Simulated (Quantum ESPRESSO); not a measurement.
Quantum ESPRESSO is run on the (100) slab of Ca (cut from a parent of space group no. 225; 4 atoms in the cell), and the run fails. The aim is a self-consistent single point with DFT, PBE, plane waves, GBRV 1.5 ultrasoft (PBE) pseudopotentials.

Cell that was meant: a = 4.0365 Å, b = 5.7084 Å, c = 20.3653 Å, α = 90.00°, β = 90.00°, γ = 135.00°.

Part of the input:

```fortran
Ca    0.000000000    0.000000000    0.431538000
Ca    1.000000000    0.500000000    0.294619000
Ca    0.000000000    0.000000000    0.705381000
Ca1    1.000000000    0.500000000    0.568462000
K_POINTS {automatic}
6 6 1  0 0 0
```

Output (repeated stretches shortened):

```
     This program is part of the open-source Quantum ESPRESSO suite
     for quantum simulation of materials; please cite

 %%%%%%%%%%%%%%%%%%%%%%%%%%%%%%%%%%%%%%%%%%%%%%%%%%%%%%%%%%%%%%%%%%%%%%%%%%%%%%
     Error in routine read_cards (4):
     species Ca1 in ATOMIC_POSITIONS is nonexistent
 %%%%%%%%%%%%%%%%%%%%%%%%%%%%%%%%%%%%%%%%%%%%%%%%%%%%%%%%%%%%%%%%%%%%%%%%%%%%%%

     stopping ...
```

Question: From the messages shown, name the fault and mend the input.

Answer: The fault is an atom label that is not in the list of species. Labels in the positions must match the species card. To fix it, correct the label. The program stopped before any SCF iteration.

An input that runs soundly differs in these lines (not the only fix; some lines may just follow from the change or write a value another way):
```diff
-Ca1    1.000000000    0.500000000    0.568462000
+Ca    1.000000000    0.500000000    0.568462000
```

With that input, the run converged in 44 iterations: free energy E − TS -4076.7082 eV; Fermi level (on the code's own zero) 1.36 eV; largest force (vector length) 0.180 eV/Å (DFT, PBE, plane waves, GBRV 1.5 ultrasoft (PBE) pseudopotentials).

On the sound input: the starting cell comes from a database of computed structures (which also holds hypothetical and non-ambient phases and stackings), without a prior relaxation at this level. The slab is cut from that crystal, and its faces are unrelaxed. Its lattice was rescaled in the plane by a random factor within 2.5 % of one.
